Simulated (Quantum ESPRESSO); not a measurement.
Output of a Quantum ESPRESSO run (abridged):

```
     G-vector sticks info
     --------------------
     sticks:   dense  smooth     PW     G-vecs:    dense   smooth      PW
     Sum        2395    1189    349                75425    26637    4303

     bravais-lattice index     =            4
     lattice parameter (alat)  =      10.4105  a.u.
     unit-cell volume          =     780.0567 (a.u.)^3
     number of atoms/cell      =            8
     number of atomic types    =            2
     number of electrons       =       118.00
     number of Kohn-Sham states=           71
     kinetic-energy cutoff     =      40.0000  Ry
     charge density cutoff     =     320.0000  Ry
     scf convergence threshold =      1.0E-10
     mixing beta               =       0.7000
     number of iterations used =            8  plain     mixing
     Exchange-correlation= SLA  PW   PSX  PSC
                           (   1   4  10   8   0   0   0)

     crystal axes: (cart. coord. in units of alat)
               a(1) = (   1.000000   0.000000   0.000000 )
               a(2) = (  -0.500000   0.866025   0.000000 )
               a(3) = (   0.000000   0.000000   0.798318 )

     reciprocal axes: (cart. coord. in units 2 pi/alat)
               b(1) = (  1.000000  0.577350 -0.000000 )
               b(2) = (  0.000000  1.154701  0.000000 )
               b(3) = (  0.000000 -0.000000  1.252634 )

     ./mo_pbesol_v1.uspp.F.UPF
     Pseudo is Ultrasoft + core correction, Zval = 14.0
     Using radial grid of  889 points,  6 beta functions with:
     Q(r) pseudized with  6 coefficients,  rinner =    1.000   1.000   1.000
                                                       1.000   1.000

     ./ir_pbesol_v1.2.uspp.F.UPF
     Pseudo is Ultrasoft + core correction, Zval = 15.0
     Using radial grid of  983 points,  7 beta functions with:
     Q(r) pseudized with  8 coefficients,  rinner =    1.400   1.400   1.400
                                                       1.400   1.400

     atomic species   valence    mass     pseudopotential
     Mo               14.00    95.95000     Mo( 1.00)
     Ir               15.00   192.21700     Ir( 1.00)

     24 Sym. Ops., with inversion, found (12 have fractional translation)

   Cartesian axes

     site n.     atom                  positions (alat units)
         1        Mo     tau(   1) = (  -0.0000000   0.5773503   0.1995795  )
         2        Mo     tau(   2) = (   0.5000000   0.2886751   0.5987385  )
         3        Ir     tau(   3) = (   0.5000000   0.5779421   0.1995795  )
         4        Ir     tau(   4) = (   0.0000000   0.2880834   0.5987385  )
         5        Ir     tau(   5) = (  -0.2505125   0.7219837   0.5987385  )
         6        Ir     tau(   6) = (   0.7505125   0.1440417   0.1995795  )
         7        Ir     tau(   7) = (   0.2494875   0.1440417   0.1995795  )
         8        Ir     tau(   8) = (   0.2505125   0.7219837   0.5987385  )

     number of k points=    20  Fermi-Dirac smearing, width (Ry)=  0.0100
                       cart. coord. in units 2pi/alat
        k(    1) = (   0.0000000   0.0000000   0.0000000), wk =   0.0133333
        k(    2) = (   0.0000000   0.0000000   0.2087723), wk =   0.0266667
        k(    3) = (   0.0000000   0.0000000   0.4175445), wk =   0.0266667
   [... 17 lines left out ...]

     Dense  grid:    75425 G-vectors     FFT dimensions: (  60,  60,  48)

     Smooth grid:    26637 G-vectors     FFT dimensions: (  45,  45,  36)

     Initial potential from superposition of free atoms

     starting charge     114.9979, renormalised to     118.0000

     negative rho (up, down):  2.187E+00 0.000E+00

     Self-consistent Calculation

     iteration #  1     ecut=    40.00 Ry     beta= 0.70
     Davidson diagonalization with overlap
     ethr =  1.00E-02,  avg # of iterations =  2.0

     negative rho (up, down):  1.720E+00 0.000E+00

     total energy              =   -1362.63801349 Ry
     estimated scf accuracy    <      10.65630224 Ry

     iteration #  2     ecut=    40.00 Ry     beta= 0.70
     Davidson diagonalization with overlap
     ethr =  9.03E-03,  avg # of iterations =  4.3

     negative rho (up, down):  1.887E+00 0.000E+00

     total energy              =   -1364.98901910 Ry
     estimated scf accuracy    <      42.49954737 Ry

     iteration #  3     ecut=    40.00 Ry     beta= 0.70
     Davidson diagonalization with overlap
     ethr =  9.03E-03,  avg # of iterations =  3.2

     negative rho (up, down):  1.876E+00 0.000E+00

     total energy              =   -1368.41939060 Ry
     estimated scf accuracy    <       2.17319201 Ry

   [... 11 blocks of this kind left out ...]

     iteration # 15     ecut=    40.00 Ry     beta= 0.70
     Davidson diagonalization with overlap
     ethr =  2.16E-13,  avg # of iterations =  3.4

     negative rho (up, down):  1.856E+00 0.000E+00

     total energy              =   -1368.86195114 Ry
     estimated scf accuracy    <          1.1E-10 Ry

     iteration # 16     ecut=    40.00 Ry     beta= 0.70
     Davidson diagonalization with overlap
     ethr =  1.00E-13,  avg # of iterations =  1.6

     negative rho (up, down):  1.856E+00 0.000E+00

     End of self-consistent calculation

          k = 0.0000 0.0000 0.0000 (  3377 PWs)   bands (ev):

   -37.5825 -37.5795 -25.9355 -25.9270 -25.8120 -25.7478 -25.7478 -25.7356
   -25.7356 -25.7119 -25.7119 -25.5815 -25.4783 -25.4783 -25.4038 -25.4038
   -25.3968 -25.3898 -25.3889 -25.3889 -11.6908 -11.6908 -11.6838 -11.6752
   -11.6752 -11.6681  13.6988  16.3976  16.9164  16.9164  16.9298  17.0257
    17.0257  17.4600  17.6724  17.6857  17.6857  19.8703  20.2029  20.2029
    20.5356  20.6085  20.6085  20.9841  21.0211  21.0211  21.3923  21.3923
    21.4565  21.4565  21.4884  21.4884  21.6625  22.0618  22.0618  22.3415
    23.9407  24.6292  25.0684  25.0691  25.2003  25.2003  25.7219  25.7219
    26.0298  26.0298  26.3299  26.3299  27.6517  27.6517  28.2791

          k = 0.0000 0.0000 0.2088 (  3341 PWs)   bands (ev):

   -37.5824 -37.5798 -25.9346 -25.9178 -25.8194 -25.8194 -25.7941 -25.7422
   -25.7422 -25.6424 -25.6424 -25.5688 -25.4714 -25.4714 -25.4249 -25.4044
   -25.4044 -25.4028 -25.3858 -25.3858 -11.6887 -11.6887 -11.6843 -11.6750
   -11.6750 -11.6715  14.0094  16.3751  16.5809  16.5809  17.0012  17.0340
    17.0340  17.0506  18.3950  18.3950  18.3976  19.3245  19.3245  19.5447
    20.1071  20.5415  20.5415  20.6999  20.7905  20.7905  21.2174  21.2174
    21.3790  21.3790  22.2265  22.4239  22.4239  22.9663  23.0006  23.0006
    23.0564  24.3722  24.7911  25.0453  25.1910  25.1910  25.5718  25.5718
    25.9162  25.9162  25.9615  25.9615  27.2035  27.2035  27.7368

   [... 18 blocks of this kind left out ...]

     the Fermi energy is    23.9949 ev

!    total energy              =   -1368.86195114 Ry
     estimated scf accuracy    <          1.5E-12 Ry
     smearing contrib. (-TS)   =      -0.02382401 Ry
     internal energy E=F+TS    =   -1368.83812712 Ry

     The total energy is F=E-TS. E is the sum of the following terms:
     one-electron contribution =     -77.33038027 Ry
     hartree contribution      =     140.59588192 Ry
     xc contribution           =    -339.61591758 Ry
     ewald contribution        =   -1092.48771120 Ry

     convergence has been achieved in  16 iterations

     negative rho (up, down):  1.856E+00 0.000E+00

     Forces acting on atoms (cartesian axes, Ry/au):

     atom    1 type  1   force =    -0.00000000   -0.00000000    0.00000000
     atom    2 type  1   force =     0.00000000   -0.00000000    0.00000000
     atom    3 type  2   force =     0.00000000   -0.00131649    0.00000000
     atom    4 type  2   force =     0.00000000    0.00131649   -0.00000000
     atom    5 type  2   force =     0.00114011   -0.00065824   -0.00000000
     atom    6 type  2   force =    -0.00114011    0.00065824    0.00000000
     atom    7 type  2   force =     0.00114011    0.00065824   -0.00000000
     atom    8 type  2   force =    -0.00114011   -0.00065824    0.00000000

     Total force =     0.003225     Total SCF correction =     0.000002

     negative rho (up, down):  1.856E+00 0.000E+00
          total   stress  (Ry/bohr**3)                   (kbar)     P=      -65.89
  -0.00043342  -0.00000000   0.00000000          -63.76       -0.00        0.00
  -0.00000000  -0.00043342   0.00000000           -0.00      -63.76        0.00
   0.00000000   0.00000000  -0.00047685            0.00        0.00      -70.15

   JOB DONE.
```

### Question
What input produced this log?

### Answer
Other spellings and defaults could give the same log, and not every line can be read from it. The input that was run (DFT, PBEsol, plane waves, GBRV 1.5 ultrasoft (PBESOL) pseudopotentials):

```fortran
&control
 calculation = 'scf'
 prefix = 'moir3'
 outdir = './tmp'
 pseudo_dir = './'
 tprnfor = .true.
 tstress = .true.
/
&system
 ibrav = 4
 A = 5.50901984
 C = 4.39795000
 nat = 8
 ntyp = 2
 ecutwfc = 40
 ecutrho = 320
 occupations = 'smearing'
 smearing = 'fd'
 degauss = 0.0099958
/
&electrons
 conv_thr = 1.0d-10
 mixing_beta = 0.7
/
ATOMIC_SPECIES
Mo    95.9500  mo_pbesol_v1.uspp.F.UPF
Ir   192.2170  ir_pbesol_v1.2.uspp.F.UPF
ATOMIC_POSITIONS crystal
Mo    0.33333333    0.66666667    0.25000000
Mo    0.66666667    0.33333333    0.75000000
Ir    0.83367500    0.66735000    0.25000000
Ir    0.16632500    0.33265000    0.75000000
Ir    0.16632500    0.83367500    0.75000000
Ir    0.83367500    0.16632500    0.25000000
Ir    0.33265000    0.16632500    0.25000000
Ir    0.66735000    0.83367500    0.75000000
K_POINTS automatic
5 5 6  0 0 0
```

The starting cell comes from a database of computed structures (which also holds hypothetical and non-ambient phases and stackings), without a prior relaxation at this level. Spin polarisation is off. With a pressure of about -7 GPa the cell is away from its equilibrium volume at this level.
